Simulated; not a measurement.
Step 2 of the relaxation of Ru vacancy + Ta on the Ru site in hcp Ru, charge 0: positions (Å) and forces (eV/Å). Calculation: PBE, PAW (plane waves to 420 eV). 4×4×4 shifted k-points, no spin polarisation. The relaxation began from host sites. No random moves were made, so the site's symmetry is held.

```
47
Lattice="8.1642 0.0000 0.0000 0.0000 9.4272 0.0000 0.0000 0.0000 8.5861" Properties=species:S:1:pos:R:3:forces:R:3 pbc="T T T"
Ru    -0.0472     3.0957     3.2743    0.2216    0.2510   -0.2567
Ru     1.3301     0.8243     3.2127    0.1430   -0.0329   -0.1111
Ta     1.2884     3.8491     1.0733    0.1630    0.0101    0.0000
Ru     0.0139     1.5455     5.3663   -0.0917    0.0095    0.0000
Ru    -0.0472     3.0957     7.4583    0.2216    0.2510    0.2567
Ru     1.3301     0.8243     7.5199    0.1430   -0.0329    0.1111
Ru     1.3498     3.9185     5.3663    0.0250    0.0873    0.0000
Ru    -0.0213     6.3137     1.0733    0.2355   -0.2322    0.0000
Ru     0.0009     7.8947     3.2228    0.0033   -0.2962   -0.0095
Ru     1.3551     5.5174     3.2532    0.0586   -0.0224   -0.2283
Ru     1.3553     8.6702     1.0733    0.0484   -0.1058    0.0000
Ru    -0.0211     6.3000     5.3663    0.0693   -0.0419    0.0000
Ru     0.0009     7.8947     7.5098    0.0033   -0.2962    0.0095
Ru     1.3551     5.5174     7.4794    0.0586   -0.0224    0.2283
Ru     1.3671     8.6563     5.3663    0.0201    0.0413    0.0000
Ru     2.7990     1.5076     1.0733   -0.2121    0.4146    0.0000
Ru     2.7214     3.1114     3.2689    0.0248    0.1794   -0.2070
Ru     4.1016     0.7667     3.2301   -0.0849    0.0772   -0.0361
Ru     4.0936     3.9386     1.0733   -0.3392   -0.0297    0.0000
Ru     2.7082     1.5339     5.3663    0.0752    0.0178    0.0000
Ru     2.7214     3.1114     7.4637    0.0248    0.1794    0.2070
Ru     4.1016     0.7667     7.5025   -0.0849    0.0772    0.0361
Ru     4.0917     3.9334     5.3663   -0.0141    0.0752    0.0000
Ru     2.7184     6.3315     1.0733   -0.0600   -0.2898    0.0000
Ru     2.7212     7.8702     3.2202    0.0299   -0.2134   -0.0186
Ru     4.0720     5.4988     3.2196   -0.0171    0.0891   -0.0773
Ru     4.1006     8.6375     1.0733   -0.0947   -0.0666    0.0000
Ru     2.7350     6.2912     5.3663    0.0022   -0.0005    0.0000
Ru     2.7212     7.8702     7.5124    0.0299   -0.2134    0.0186
Ru     4.0720     5.4988     7.5130   -0.0171    0.0891    0.0773
Ru     4.0917     8.6381     5.3663   -0.0254   -0.0476    0.0000
Ru     5.4281     1.5508     1.0733    0.0856    0.2257    0.0000
Ru     5.4491     3.1262     3.2276   -0.1225    0.1988    0.0007
Ru     6.8372     0.8071     3.2157   -0.0938   -0.0243   -0.0264
Ru     6.7618     3.9099     1.0733    0.2245    0.1066    0.0000
Ru     5.4572     1.5605     5.3663   -0.0296    0.0033    0.0000
Ru     5.4491     3.1262     7.5050   -0.1225    0.1988   -0.0007
Ru     6.8372     0.8071     7.5169   -0.0938   -0.0243    0.0264
Ru     6.8114     3.9406     5.3663   -0.1670    0.0610    0.0000
Ru     5.4736     6.2994     1.0733   -0.1250   -0.2403    0.0000
Ru     5.4563     7.8546     3.2173   -0.0759   -0.0881    0.0177
Ru     6.8091     5.5006     3.2208    0.0122    0.0034   -0.0378
Ru     6.8241     8.6708     1.0733   -0.0260   -0.0699    0.0000
Ru     5.4473     6.2881     5.3663   -0.0061   -0.1246    0.0000
Ru     5.4563     7.8546     7.5153   -0.0759   -0.0881   -0.0177
Ru     6.8091     5.5006     7.5118    0.0122    0.0034    0.0378
Ru     6.7963     8.6622     5.3663    0.0435   -0.0474    0.0000
```

The cell's energy here lies 0.064 eV above the relaxed end, reached after 4 steps.
